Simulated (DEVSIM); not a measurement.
Device: abrupt GaP n-p junction, at 250 K.

```csv
layer (left to right),material,thickness (μm),Nd (cm⁻³),Na (cm⁻³),τn (s),τp (s)
1,GaP,9.50,6.7e15,-,1.3e-7,1.3e-7
2,GaP,71.0,-,3.5e15,1.3e-7,1.3e-7
```

Left contact: ohmic. Right contact: ohmic. Voltage is applied to the left contact. Recombination: SRH at mid-gap. Mobility is μmin + (μ − μmin)/(1 + (N/Nref)^α).

This is a model device: material constants are rounded textbook-type values typed into the input, and sizes, dopings and lifetimes were drawn at random. Values at 300 K; Nc and Nv go as T^1.5, mobilities as T to minus their exponent, the gap by Varshni's rule with the affinity fixed. The table also holds parameters that only a changed run uses.

```csv
parameter,GaP
gap (eV),2.26
affinity (eV),3.8
permittivity,11.1
Nc (cm⁻³),1.8e19
Nv (cm⁻³),1.9e19
μn (cm²/Vs),250
μp (cm²/Vs),150
"μn,min",10
"μp,min",10
"Nref,n",4.4e18
"Nref,p",1e18
αn,0.8
αp,0.85
T exponent of μn,1.6
T exponent of μp,1.98
Cn (cm⁶/s),1e-30
Cp (cm⁶/s),1e-30
Varshni α (eV/K),0.00058
Varshni β (K),372
```

Model (solved in DEVSIM): 1D drift-diffusion, Boltzmann statistics, complete ionisation; no tunnelling, impact ionisation, image-force lowering or self-heating.

Base results: dark forward voltage at 1 A/cm² (V) 1.939; potential step across the device at zero bias (V) 1.936; largest field in the device at zero bias (V/cm) 38000.

**Question.** What follows from this one change: thickness of layer 1 9.5 → 48 μm?

**Answer.** dark forward voltage at 1 A/cm² 1.939 → 1.949 V; potential step across the device at zero bias little changed (1.936 V); largest field in the device at zero bias little changed (38000 V/cm).

**Question.** What follows from this one change: doping Nd of layer 1 6.7e+15 → 6.7e+16 cm^-3?

**Answer.** dark forward voltage at 1 A/cm² 1.939 → 1.943 V; potential step across the device at zero bias 1.936 → 1.985 V; largest field in the device at zero bias 38000 → 46000 V/cm.
